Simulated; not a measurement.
Electronic density of states of amorphous germanium telluride (Ge$_{16}$Te$_{32}$), density 6.30 g/cm³, on a 2×2×2 Γ-centred mesh with a Gaussian width of 0.1 eV; energies count from the Fermi level. Cell and mesh are small, so fine structure isn't converged. All values below come from PBE-D3(BJ), scalar-relativistic without spin-orbit coupling, PAW (unnamed code default set, large-core Te) (plane waves to 420 eV). Sampling: a 2×2×2 Γ-centred mesh; Fermi-Dirac width 0.05 eV; no spin polarisation. The levels at the Fermi energy are partly filled. A closed spacing in one fast-quenched cell at PBE doesn't show the material to be a metal.

A CHGNet melt-quench gave the starting glass, which DFT then relaxed. The hot cell started wider than the set density and was brought back towards it in steps. It is the lowest in DFT energy of 4 quenches. It is a model cell: composition and starting density were chosen by hand, and all elements were melted together. The geometry includes D3(BJ) dispersion. Its density started from a set value of 5.52 and ended at 6.30 g/cm³. The simulated quench (nominally 42 K/ps over its main leg) is rapid and tends to freeze in more defects than a deposited or slowly cooled glass has. A cell of this size samples the disorder only roughly. Volume and shape were free in the relaxation. Stress components on the final sampling reach 0.8 GPa. On a 2×2×2 Γ-centred mesh force components of up to 0.57 eV/Å stay, since the relaxation ran on one k-point at (1/4, 1/4, 1/4).

```csv
E - EF (eV),states/(eV atom)
-12.00,0.39
-11.90,0.32
-11.80,0.37
-11.70,0.50
-11.60,0.44
-11.50,0.39
-11.40,0.47
-11.30,0.49
-11.20,0.49
-11.10,0.52
-11.00,0.54
-10.90,0.48
-10.80,0.40
-10.70,0.41
-10.60,0.42
-10.50,0.41
-10.40,0.44
-10.30,0.39
-10.20,0.31
-10.10,0.21
-10.00,0.25
-9.90,0.32
-9.80,0.18
-9.70,0.04
-9.60,0.00
-9.50,0.00
-9.40,0.00
-9.30,0.04
-9.20,0.12
-9.10,0.16
-9.00,0.08
-8.90,0.02
-8.80,0.09
-8.70,0.20
-8.60,0.18
-8.50,0.20
-8.40,0.25
-8.30,0.39
-8.20,0.40
-8.10,0.32
-8.00,0.35
-7.90,0.43
-7.80,0.42
-7.70,0.39
-7.60,0.35
-7.50,0.35
-7.40,0.36
-7.30,0.37
-7.20,0.31
-7.10,0.24
-7.00,0.17
-6.90,0.12
-6.80,0.16
-6.70,0.14
-6.60,0.05
-6.50,0.00
-6.40,0.00
-6.30,0.00
-6.20,0.00
-6.10,0.00
-6.00,0.00
-5.90,0.00
-5.80,0.00
-5.70,0.00
-5.60,0.01
-5.50,0.06
-5.40,0.21
-5.30,0.35
-5.20,0.40
-5.10,0.42
-5.00,0.48
-4.90,0.56
-4.80,0.61
-4.70,0.61
-4.60,0.58
-4.50,0.51
-4.40,0.57
-4.30,0.58
-4.20,0.60
-4.10,0.61
-4.00,0.58
-3.90,0.54
-3.80,0.62
-3.70,0.59
-3.60,0.59
-3.50,0.66
-3.40,0.70
-3.30,0.63
-3.20,0.55
-3.10,0.58
-3.00,0.68
-2.90,0.70
-2.80,0.79
-2.70,0.83
-2.60,0.70
-2.50,0.64
-2.40,0.68
-2.30,0.73
-2.20,0.77
-2.10,0.77
-2.00,0.65
-1.90,0.63
-1.80,0.71
-1.70,0.74
-1.60,0.75
-1.50,0.71
-1.40,0.69
-1.30,0.60
-1.20,0.66
-1.10,0.67
-1.00,0.62
-0.90,0.66
-0.80,0.62
-0.70,0.64
-0.60,0.66
-0.50,0.58
-0.40,0.56
-0.30,0.55
-0.20,0.46
-0.10,0.44
0.00,0.42
0.10,0.34
0.20,0.37
0.30,0.46
0.40,0.44
0.50,0.38
0.60,0.35
0.70,0.36
0.80,0.42
0.90,0.46
1.00,0.50
1.10,0.51
1.20,0.58
1.30,0.65
1.40,0.59
1.50,0.50
1.60,0.51
1.70,0.56
1.80,0.59
1.90,0.61
2.00,0.72
2.10,0.75
2.20,0.70
2.30,0.66
2.40,0.72
```
